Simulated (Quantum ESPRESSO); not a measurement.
## How a calculation on a (100) slab of CsBr (cut from a parent of space group no. 221; 6 atoms in the cell) responds to its settings

```
CELL_PARAMETERS angstrom
      4.32562     0.00000     0.00000
      0.00000     4.32562     0.00000
      0.00000     0.00000    24.81410
ATOMIC_POSITIONS crystal
  Cs 0.02128 0.00875 0.37078
  Cs 0.98790 0.98087 0.54593
  Cs 0.00264 0.00129 0.71837
  Br 0.47486 0.50443 0.28095
  Br 0.52214 0.50386 0.45677
  Br 0.49118 0.50080 0.62719
```

Base run A: PBE, PseudoDojo standard norm-conserving (PBE) pseudopotentials (Quantum ESPRESSO), self-consistent single point.

Its settings: ecutwfc = 50 Ry; occupations = smearing; smearing = gauss; degauss = 0.019992 Ry; potentials = {Cs: Cs.upf, Br: Br.upf}; K_POINTS = automatic 3 3 1 0 0 0; conv_thr = 1e-09 Ry; mixing_beta = 0.3.

The starting cell comes from a database of computed structures (which also holds hypothetical and non-ambient phases and stackings), without a prior relaxation at this level. The slab is cut from that crystal, and its faces are unrelaxed. Its atoms were displaced at random. Spin polarisation is off, though cut faces can carry moments; the slab shows no gap. The cut is polar, with Cs on one face and Br on the other, which is why the gap is lost: bulk CsBr is a wide-gap insulator. No dipole correction was used. Without a gap this mesh is coarse (it stands for a supercell whose shortest in-plane vector is 13 Å), so the response to smearing below holds for this mesh and may change on a denser one.

ΔF is the free energy per atom less that of run A. A dash stands where there is no value to compare (another energy zero or no entropy term, no result, no spin, no clean gap, or a mesh too coarse for one). 

Run A gave: largest force (eV/Å) 0.710; TS (meV/atom) 20.5; ending converged.

Runs:
- B: degauss = 0.000146997 Ry
- C: degauss = 0.000734986 Ry
- D: degauss = 0.0018375 Ry
- E: degauss = 0.0036749 Ry
- F: degauss = 0.0073499 Ry
- G: degauss = 0.011025 Ry
- H: degauss = 0.0147 Ry
- I: degauss = 0.02205 Ry
- J: degauss = 0.036749 Ry
- K: degauss = 0.058799 Ry

What does run D change against A?

The free energy rises by 17.3 meV/atom and the largest force goes from 0.710 to 0.750 eV/Å.

What does run G change against A?

The free energy rises by 8.8 meV/atom and the largest force goes from 0.710 to 0.730 eV/Å.

```
run  ΔF (meV/atom)  largest force (eV/Å)  TS (meV/atom)         ending
---  -------------  --------------------  -------------  -------------
A             0.00                 0.710           20.5      converged
B                –                     –              –  not converged
C                –                     –              –  not converged
D             17.3                 0.750            1.5      converged
E             15.7                 0.746            3.3      converged
F             12.3                 0.738            6.9      converged
G              8.8                 0.730           10.6      converged
H              5.3                 0.723           14.4      converged
I             -2.1                 0.705           23.2      converged
J            -19.6                 0.671           49.1      converged
K            -53.5                 0.620          100.8      converged
```
